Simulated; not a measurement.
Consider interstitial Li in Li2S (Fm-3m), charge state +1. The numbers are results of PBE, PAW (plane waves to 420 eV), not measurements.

96-site cell at the relaxed PBE lattice, the Γ point alone, smearing 0.01 eV, spin-restricted, no finite-size correction. No zero-point or tunnelling terms. The charge state is imposed; whether it is stable for some Fermi level was not computed. Sites that were not tried may lie lower.

Barriers: single points on a 2×2×2 k-point mesh shifted by half a step at the bands' geometries.

Relaxed starting cell (atoms counted from 1):

```yaml
crystal:
  lattice:
    - [11.41079, 0.00000, 0.00000]
    - [0.00000, 11.41079, 0.00000]
    - [0.00000, 0.00000, 11.41079]
  atoms:
    - { symbol: Li, position: [0.13182, 0.13196, 0.38213] }
    - { symbol: Li, position: [0.12541, 0.12571, 0.87437] }
    - { symbol: Li, position: [0.12554, 0.62405, 0.37601] }
    - { symbol: Li, position: [0.12493, 0.62438, 0.87457] }
    - { symbol: Li, position: [0.62392, 0.12579, 0.37592] }
    - { symbol: Li, position: [0.62408, 0.12518, 0.87452] }
    - { symbol: Li, position: [0.62412, 0.62435, 0.37538] }
    - { symbol: Li, position: [0.62393, 0.62428, 0.87439] }
    - { symbol: Li, position: [0.12540, 0.37569, 0.37592] }
    - { symbol: Li, position: [0.12496, 0.37557, 0.87463] }
    - { symbol: Li, position: [0.13159, 0.86792, 0.38212] }
    - { symbol: Li, position: [0.12550, 0.87418, 0.87436] }
    - { symbol: Li, position: [0.62411, 0.37558, 0.37541] }
    - { symbol: Li, position: [0.62397, 0.37568, 0.87446] }
    - { symbol: Li, position: [0.62383, 0.87414, 0.37594] }
    - { symbol: Li, position: [0.62410, 0.87475, 0.87453] }
    - { symbol: S, position: [0.99964, 0.99999, 0.00839] }
    - { symbol: S, position: [0.99970, 0.00000, 0.49188] }
    - { symbol: S, position: [0.99971, 0.49997, 0.00123] }
    - { symbol: S, position: [0.99969, 0.49992, 0.49915] }
    - { symbol: S, position: [0.49970, 0.99995, 0.00119] }
    - { symbol: S, position: [0.49969, 0.99997, 0.49905] }
    - { symbol: S, position: [0.49967, 0.49996, 0.00039] }
    - { symbol: S, position: [0.49969, 0.49995, 0.49991] }
    - { symbol: Li, position: [0.12541, 0.37567, 0.12443] }
    - { symbol: Li, position: [0.12496, 0.37555, 0.62576] }
    - { symbol: Li, position: [0.13165, 0.86806, 0.11817] }
    - { symbol: Li, position: [0.12552, 0.87421, 0.62593] }
    - { symbol: Li, position: [0.62411, 0.37559, 0.12496] }
    - { symbol: Li, position: [0.62396, 0.37568, 0.62591] }
    - { symbol: Li, position: [0.62389, 0.87412, 0.12433] }
    - { symbol: Li, position: [0.62414, 0.87476, 0.62572] }
    - { symbol: Li, position: [0.13165, 0.13186, 0.11806] }
    - { symbol: Li, position: [0.12552, 0.12581, 0.62599] }
    - { symbol: Li, position: [0.12551, 0.62417, 0.12438] }
    - { symbol: Li, position: [0.12493, 0.62438, 0.62576] }
    - { symbol: Li, position: [0.62385, 0.12579, 0.12430] }
    - { symbol: Li, position: [0.62406, 0.12519, 0.62572] }
    - { symbol: Li, position: [0.62412, 0.62434, 0.12490] }
    - { symbol: Li, position: [0.62398, 0.62429, 0.62580] }
    - { symbol: S, position: [0.99962, 0.24161, 0.25019] }
    - { symbol: S, position: [0.99973, 0.24896, 0.75018] }
    - { symbol: S, position: [0.99968, 0.75817, 0.25017] }
    - { symbol: S, position: [0.99970, 0.75102, 0.75010] }
    - { symbol: S, position: [0.49972, 0.24893, 0.25014] }
    - { symbol: S, position: [0.49967, 0.24972, 0.75017] }
    - { symbol: S, position: [0.49971, 0.75097, 0.25014] }
    - { symbol: S, position: [0.49968, 0.75026, 0.75010] }
    - { symbol: Li, position: [0.37546, 0.12569, 0.12441] }
    - { symbol: Li, position: [0.37527, 0.12517, 0.62574] }
    - { symbol: Li, position: [0.37525, 0.62434, 0.12491] }
    - { symbol: Li, position: [0.37540, 0.62424, 0.62583] }
    - { symbol: Li, position: [0.86761, 0.13206, 0.11802] }
    - { symbol: Li, position: [0.87394, 0.12580, 0.62603] }
    - { symbol: Li, position: [0.87396, 0.62423, 0.12441] }
    - { symbol: Li, position: [0.87447, 0.62439, 0.62577] }
    - { symbol: Li, position: [0.37527, 0.37553, 0.12493] }
    - { symbol: Li, position: [0.37539, 0.37563, 0.62584] }
    - { symbol: Li, position: [0.37549, 0.87412, 0.12436] }
    - { symbol: Li, position: [0.37529, 0.87476, 0.62568] }
    - { symbol: Li, position: [0.87390, 0.37581, 0.12438] }
    - { symbol: Li, position: [0.87448, 0.37558, 0.62580] }
    - { symbol: Li, position: [0.86767, 0.86792, 0.11813] }
    - { symbol: Li, position: [0.87400, 0.87427, 0.62578] }
    - { symbol: S, position: [0.24144, 0.99993, 0.25013] }
    - { symbol: S, position: [0.24865, 0.99998, 0.75015] }
    - { symbol: S, position: [0.24862, 0.49991, 0.25016] }
    - { symbol: S, position: [0.24945, 0.49997, 0.75014] }
    - { symbol: S, position: [0.75800, 0.99997, 0.25012] }
    - { symbol: S, position: [0.75074, 0.99998, 0.75010] }
    - { symbol: S, position: [0.75076, 0.49996, 0.25017] }
    - { symbol: S, position: [0.74991, 0.49998, 0.75016] }
    - { symbol: Li, position: [0.37528, 0.37556, 0.37535] }
    - { symbol: Li, position: [0.37534, 0.37566, 0.87445] }
    - { symbol: Li, position: [0.37543, 0.87419, 0.37587] }
    - { symbol: Li, position: [0.37529, 0.87476, 0.87454] }
    - { symbol: Li, position: [0.87387, 0.37573, 0.37601] }
    - { symbol: Li, position: [0.87451, 0.37561, 0.87456] }
    - { symbol: Li, position: [0.86762, 0.86781, 0.38200] }
    - { symbol: Li, position: [0.87385, 0.87410, 0.87421] }
    - { symbol: Li, position: [0.37553, 0.12573, 0.37587] }
    - { symbol: Li, position: [0.37525, 0.12521, 0.87461] }
    - { symbol: Li, position: [0.37530, 0.62437, 0.37535] }
    - { symbol: Li, position: [0.37541, 0.62428, 0.87442] }
    - { symbol: Li, position: [0.86764, 0.13194, 0.38239] }
    - { symbol: Li, position: [0.87389, 0.12580, 0.87431] }
    - { symbol: Li, position: [0.87392, 0.62407, 0.37598] }
    - { symbol: Li, position: [0.87448, 0.62436, 0.87455] }
    - { symbol: S, position: [0.25102, 0.25128, 0.99884] }
    - { symbol: S, position: [0.25107, 0.25131, 0.50148] }
    - { symbol: S, position: [0.25105, 0.74863, 0.99879] }
    - { symbol: S, position: [0.25103, 0.74860, 0.50148] }
    - { symbol: S, position: [0.74832, 0.25138, 0.99875] }
    - { symbol: S, position: [0.74832, 0.25134, 0.50159] }
    - { symbol: S, position: [0.74832, 0.74858, 0.99875] }
    - { symbol: S, position: [0.74835, 0.74861, 0.50147] }
    - { symbol: Li, position: [0.99932, 0.00028, 0.25025] }
```
Cell charge +1.

End state 1 differs by these moves (Å; atoms that move under 0.08 Å are left out):

| atom | element | Δx | Δy | Δz |
|---|---|---|---|---|
| 1 | Li | -0.07 | -0.07 | -0.09 |
| 5 | Li | -0.07 | 0.07 | -0.09 |
| 11 | Li | -0.08 | 0.07 | -0.09 |
| 15 | Li | -0.08 | -0.07 | -0.09 |
| 17 | S | -0.01 | 0.00 | -0.10 |
| 18 | S | -0.10 | 0.00 | 0.09 |
| 22 | S | 0.09 | 0.00 | 0.01 |
| 27 | Li | -0.07 | 0.08 | 0.07 |
| 32 | Li | -0.07 | -0.07 | 0.07 |
| 33 | Li | -0.07 | -0.08 | 0.07 |
| 38 | Li | -0.07 | 0.07 | 0.07 |
| 41 | S | 0.02 | 0.11 | -0.02 |
| 43 | S | 0.02 | -0.11 | -0.02 |
| 53 | Li | 0.09 | -0.07 | 0.07 |
| 54 | Li | 0.09 | 0.07 | 0.07 |
| 63 | Li | 0.09 | 0.07 | 0.07 |
| 64 | Li | 0.09 | -0.07 | 0.07 |
| 65 | S | 0.09 | 0.00 | 0.01 |
| 69 | S | -0.10 | 0.00 | 0.09 |
| 70 | S | -0.01 | 0.00 | -0.10 |
| 79 | Li | 0.15 | -0.01 | -0.17 |
| 85 | Li | -1.33 | -1.51 | 1.34 |
| 94 | S | 0.02 | -0.11 | -0.02 |
| 96 | S | 0.01 | 0.11 | -0.02 |
| 97 | Li | -1.34 | 1.50 | 1.34 |

**Question.** Estimate the forward and backward barriers to end state 1 that PBE, PAW returns for this input.

**Answer.** forward 0.48 eV, backward 0.48 eV; at the saddle point atom 97 has neighbours 2 Li at 2.47, Li at 2.57, Li at 2.64, Li at 2.95, 2 Li at 3.01; S at 2.36, 2 S at 2.41 Å. The saddle point's order was not checked, and it lies on a symmetry element of the cell, where a band can be held.
